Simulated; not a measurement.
Br on the 1x1 (111) surface of fcc Ag, one in a 2x2 cell: adsorption energies (eV for each) against ½ Br2(g) (plane waves, PAW). Structures relaxed with PBE; the other functionals are single points on them, with slab and gas at the same level. No dispersion, zero-point or thermal terms. Rows are starts at which the adsorbate stayed.

Slab: 17 atoms, 7.1 Å thick at the start under the adsorbate (thin: gaps and levels are the slab's own); k 6x6x1, smearing 0.1 eV, dipole-corrected; 8 atoms held, the rest relaxed; each run with such symmetry as its start has; no spin, no spin-orbit, no U, no dispersion correction.

```csv
site,PBE,RPBE,r2SCAN
top Ag,-1.03,-0.90,-1.34
hollow Ag-Ag-Ag over Ag at depth 2.4 Å,-1.41,-1.20,-1.78
hollow Ag-Ag-Ag over Ag at depth 4.7 Å,-1.42,-1.21,-1.78
bridge Ag-Ag (span 2.9 Å),-1.35,-1.15,-1.71
```

RPBE moves the energies by 0.19 eV on average against PBE, and r2SCAN by -0.35 eV. The two lowest sites, both hollows, lie within 0.02 eV of each other at all three levels.

The program is a code for electronic structure.
